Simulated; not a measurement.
**SiO2 under a change: Si → Mg**

The parent structure is SiO2 (space group P3_121, No. 152; a = 4.921 Å, c = 5.417 Å).

Perturbation: every Si is replaced by Mg; the structure is relaxed again.

Computed with r2SCAN, PAW, 500 eV (without spin-orbit coupling). Γ-centred 7×7×9 mesh, Fermi–Dirac width 0.05 eV, for the changed cell.

```json
[
 {"quantity": "volume per atom", "base": "12.62 Å³", "changed": "10.96 Å³", "shift": "-1.66 Å³"},
 {"quantity": "c/a ratio", "base": "1.101", "changed": "0.707", "shift": "-0.3934"},
 {"quantity": "space group", "base": "P3_121 (No. 152)", "changed": "P3_121 (No. 152)", "shift": "–"},
 {"quantity": "shortest interatomic distance", "base": "1.612 Å", "changed": "1.521 Å", "shift": "-0.091 Å"},
 {"quantity": "band gap (an upper bound: an edge found on the path is not a true extremum; the changed cell)", "base": "6.60 eV", "changed": "2.97 eV", "shift": "-3.624 eV"}
]
```

Cost of the whole job for the changed cell (relaxation, final SCF and bands): about 10 core-minutes (a rough figure).

Stability against distortions was not tested. As relaxed here, MgO2 is a hypothetical phase, not in the database extracts checked. MgO2 kept the space group but left the parent's structure type on relaxing: its oxygens paired into peroxide groups. Its shortest distance (1.521 Å) is therefore an O–O bond, whereas that of SiO2 is Si–O; the shortest Mg–O distance is 1.963 Å.
